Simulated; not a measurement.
**Element substitutions in WSe2**

Start from WSe2 in the 2H-MoS2 type structure (space group P6_3/mmc, No. 194; a = 3.300 Å, c = 13.147 Å; layered, stacked along the Cartesian z axis).

Each row replaces one element on all its sites; cell and atoms are relaxed.

Level of theory: r2SCAN+rVV10 (plane waves to 500 eV, PAW, without spin-orbit coupling), earlier PAW set.

### Question
Only one of these keeps a band gap. Which?
(A) W → Te
(B) Se → S
(C) W → Pt

### Answer
B, Se → S. Computed: W → Pt: zero; W → Te: zero; Se → S: 1.13 eV

With Te and W present, leaving out spin-orbit coupling can change the band edges. Whether these cells are dynamically stable was not tested. As relaxed here, PtSe2 and TeSe2 are hypothetical phases, not in the database extracts checked. The final runs are not spin-polarised. The PtSe2 cell changed its proportions markedly on relaxing (wider in the plane, shorter along z) but kept the parent's space group and the six Se neighbours of each metal atom. PtSe2 has a high density of states at the Fermi level and may be magnetic at this level. The zero or small gap of TeSe2 can change with the level of theory.

The program is a code for electronic structure.
